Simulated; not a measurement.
Levels about the gap of amorphous Al30O33N8 (71 atoms in a cell of 802 Å³, 3.00 g/cm³; zone centre alone, so wide bands show as single levels with stretches between that a denser mesh fills), at the geometry that PBE relaxed, where it gives 1.7 GPa on a denser mesh. The participation number counts the atoms over which a state spreads; weights are charges in smoothed Voronoi cells. The levels come from a single point, so bond lengths are those of that geometry. Method of the levels: PBE, scalar-relativistic without spin-orbit coupling. Sampling: the zone centre alone; Fermi-Dirac width 0.02 eV; no spin polarisation. At PBE the levels at the filled edge of the gap are localised (band-tail or defect states), and the nearest filled and empty levels that spread over more than seven atoms lie 3.2 eV apart at the zone centre; that filled level is itself still fairly localised.

Preparation: random packing, a CHGNet melt and quench, and a DFT relaxation. O and N atoms were pushed apart under 1.9 Å during the dynamics, to hinder bonds among them. The hot cell started wider than the set density and was brought back towards it in steps. It is the lowest in DFT energy of 2 quenches. It is a model cell: composition and starting density were chosen by hand, and all elements were melted together. No dispersion term was used. A short ab initio anneal came between quench and relaxation. Its density started from a set value of 3.00 and ended at 3.00 g/cm³. The quench (nominally 290 K/ps over its main leg) was far faster than any real one, so the model tends to hold more defects than a real film. One small periodic cell is one sample of the glass; other quenches scatter about these values. The volume was held where the preparation left it and the shape relaxed, at a PBE pressure of 1.7 GPa. Stress components on the final sampling reach 1.7 GPa.

| E - E(highest filled), eV | filling | participation number | largest on | weight O | weight Al | weight N |
|---|---|---|---|---|---|---|
| -0.77 | filled | 5.8 | O, 2 neighbours | 0.73 | 0.08 | 0.18 |
| -0.73 | filled | 9.0 | N, 4 neighbours | 0.54 | 0.11 | 0.36 |
| -0.64 | filled | 9.6 | N, 4 neighbours | 0.46 | 0.11 | 0.43 |
| -0.46 | filled | 7.2 | N, 4 neighbours | 0.44 | 0.11 | 0.45 |
| -0.34 | filled | 5.6 | N, 4 neighbours | 0.42 | 0.11 | 0.46 |
| -0.29 | filled | 4.1 | O, 2 neighbours | 0.80 | 0.07 | 0.13 |
| 0.00 | filled | 3.1 | O, 2 neighbours | 0.89 | 0.05 | 0.06 |
| 2.71 | empty | 50.6 | Al, 4 neighbours | 0.42 | 0.45 | 0.13 |
| 4.34 | empty | 12.8 | Al, 4 neighbours | 0.33 | 0.50 | 0.17 |
| 4.65 | empty | 14.1 | Al, 4 neighbours | 0.39 | 0.47 | 0.15 |
| 5.17 | empty | 34.9 | N, 4 neighbours | 0.39 | 0.46 | 0.15 |
| 5.22 | empty | 26.7 | Al, 4 neighbours | 0.46 | 0.41 | 0.13 |
| 5.34 | empty | 27.5 | Al, 4 neighbours | 0.40 | 0.46 | 0.14 |
| 5.44 | empty | 37.6 | O, 4 neighbours | 0.42 | 0.44 | 0.14 |

Most localised among these is the filled level at +0.00 eV, on a O atom, which has 2 neighbours (Al 1.72 Å, Al 1.78 Å).
